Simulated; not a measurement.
Base system: RbCl in the rock salt structure (space group Fm-3m, No. 225; a = 6.614 Å). Axes: x, y, z lie along the cube axes.

Computed with r2SCAN, PAW, 500 eV (spin-orbit coupling left out).

Base values:

The shortest interatomic distance comes out as 3.307 Å. The band gap is 5.55 eV.

Modification: a free-standing slab of 6 layers (12 atoms, 2 a layer) is cut normal to the z axis, with 15 Å of vacuum and the in-plane cell held at bulk.

Q: What happens to the shortest interatomic distance?

A: The shortest interatomic distance shrinks by 0.033 Å to 3.274 Å.

Q: Predict the new gap character.

A: The gap character comes out as direct at Γ.

Q: Estimate the effect on the band gap.

A: The band gap drops by 0.077 eV, from 5.55 eV to 5.48 eV.

Whether these cells are dynamically stable was not tested. Labels are those of the standard path for the cell's own space group.
